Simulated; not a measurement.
A 65-atom cell of N on the Se site + 1 H in zinc-blende CdSe, charge 0, off equilibrium (a step of a relaxation). Level of theory: PBE, PAW (plane waves to 420 eV). 2×2×2 shifted k-points, no spin polarisation. The relaxation began from host sites, with small random moves. Other starts of this defect can end lower.

```
65
Lattice="12.392 0.000 0.000 0.000 0.000 -12.392 0.000 12.392 0.000" Properties=species:S:1:pos:R:3 pbc="T T T"
Cd     0.001    -0.003     0.008
Cd     0.034     3.163    -3.039
Cd     2.950     3.190    -0.103
Cd     3.107     0.003    -3.090
N      1.751     4.885    -1.328
Se     1.547     1.584    -4.612
Se     4.624     1.569    -1.536
Se     4.634     4.653    -4.634
Cd     0.115     6.072    -0.117
Cd    -0.003     9.289    -3.095
Cd     3.103     9.294    -0.003
Cd     2.965     6.075    -3.039
Se     1.547    10.848    -1.551
Se     1.551     7.734    -4.639
Se     4.623     7.724    -1.562
Se     4.644    10.840    -4.648
Cd    -0.003     0.007    -6.193
Cd     0.000     3.102    -9.297
Cd     3.104     3.103    -6.196
Cd     3.101     0.007    -9.300
Se     1.552     4.645    -7.746
Se     1.545     1.559   -10.853
Se     4.649     1.547    -7.742
Se     4.627     4.641   -10.864
Cd     0.011     6.199    -6.198
Cd    -0.002     9.288    -9.301
Cd     3.098     9.289    -6.198
Cd     3.096     6.199    -9.303
Se     1.548    10.849    -7.742
Se     1.544     7.733   -10.862
Se     4.646     7.746    -7.748
Se     4.648    10.848   -10.846
Cd     6.191     0.004    -0.007
Cd     6.186     3.098    -3.089
Cd     9.298     3.104     0.011
Cd     9.298    -0.003    -3.105
Se     7.748     4.646    -1.546
Se     7.745     1.552    -4.640
Se    10.866     1.575    -1.547
Se    10.868     4.650    -4.623
Cd     6.193     6.202    -0.002
Cd     6.192     9.285    -3.102
Cd     9.297     9.283    -0.004
Cd     9.297     6.202    -3.087
Se     7.748    10.843    -1.553
Se     7.749     7.741    -4.650
Se    10.860     7.727    -1.540
Se    10.848    10.844    -4.648
Cd     6.196    -0.004    -6.192
Cd     6.192     3.102    -9.296
Cd     9.296     3.088    -6.192
Cd     9.290     0.006    -9.297
Se     7.751     4.649    -7.740
Se     7.743     1.552   -10.847
Se    10.844     1.550    -7.745
Se    10.861     4.653   -10.856
Cd     6.191     6.197    -6.196
Cd     6.191     9.298    -9.293
Cd     9.293     9.297    -6.199
Cd     9.300     6.200    -9.303
Se     7.746    10.845    -7.748
Se     7.742     7.749   -10.842
Se    10.844     7.744    -7.741
Se    10.836    10.844   -10.843
H      2.279     5.367    -0.880
```

Problem. Which atoms (counted from 1) feel the largest forces, and how much energy is released by the end of this relaxation?

Solution. 
| atom | Fx | Fy | Fz | size (eV/Å) |
|---|---|---|---|---|
| H65 | 8.85 | 8.07 | 7.56 | 14.17 |
| N5 | -8.54 | -7.90 | -7.27 | 13.72 |
| Cd3 | -0.26 | 0.22 | -0.34 | 0.48 |
| Cd9 | 0.13 | -0.29 | -0.30 | 0.44 |
| Cd12 | -0.27 | -0.27 | 0.21 | 0.43 |
Relaxation lowers the energy by 1.55 eV.
